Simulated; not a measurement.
This input is the reference run, ZrV₂ in the cubic Laves (MgCu2 type) structure (space group Fd-3m, No. 227), computed with PBEsol (plane waves to 420 eV, PAW, spin-orbit coupling left out):

Input:
```yaml
crystal:
  lattice:
    - [0, 3.6283824553, 3.6283824553]
    - [3.6283824553, 0, 3.6283824553]
    - [3.6283824553, 3.6283824553, 0]
  atoms:
    - { symbol: Zr, position: [0.25, 0.25, 0.25] }
    - { symbol: Zr, position: [0, 0, 0] }
    - { symbol: V, position: [0.625, 0.125, 0.625] }
    - { symbol: V, position: [0.625, 0.625, 0.625] }
    - { symbol: V, position: [0.125, 0.625, 0.625] }
    - { symbol: V, position: [0.625, 0.625, 0.125] }
basis: { ecutwfc: 420, ecutrho_ratio: 4, xc_grid: 2, fft_grid_basis: typed }
kpoints: { mp_grid: { grid: [11, 11, 11] } }
hamiltonian:
  xc: pbesol
  dispersion: none
  pseudopotentials: { kind: paw }
scf: { occupations: { method: fermi_dirac, width: 0.05 }, convergence: { dr2_threshold: 0.0000000006 } }
output: { forces: true, stress: true }
checkpoint: { write: state.ck, write_every: 1000 }
```

Q: Write the input for this change: a negative pressure, −1 GPa.

A: 
Input:
```yaml
crystal:
  lattice:
    - [0, 3.6283824553, 3.6283824553]
    - [3.6283824553, 0, 3.6283824553]
    - [3.6283824553, 3.6283824553, 0]
  atoms:
    - { symbol: Zr, position: [0.25, 0.25, 0.25] }
    - { symbol: Zr, position: [0, 0, 0] }
    - { symbol: V, position: [0.625, 0.125, 0.625] }
    - { symbol: V, position: [0.625, 0.625, 0.625] }
    - { symbol: V, position: [0.125, 0.625, 0.625] }
    - { symbol: V, position: [0.625, 0.625, 0.125] }
basis: { ecutwfc: 420, ecutrho_ratio: 4, xc_grid: 2, fft_grid_basis: typed }
kpoints: { mp_grid: { grid: [11, 11, 11] } }
hamiltonian:
  xc: pbesol
  dispersion: none
  pseudopotentials: { kind: paw }
scf: { occupations: { method: fermi_dirac, width: 0.05 } }
relax: { f_tol: 0.01, max_steps: 60, cell: { stress_tol: 0.02, p_target: -1.0 } }
output: { forces: true, stress: true }
checkpoint: { write: state.ck, write_every: 1000 }
```
This is the input that was run.

Load acts through the strain it causes; cell and atoms are relaxed under it. No phonon test of stability was made. Starting moments died away, wholly or in part, for the base; another magnetic solution may exist. The final runs are not spin-polarised.
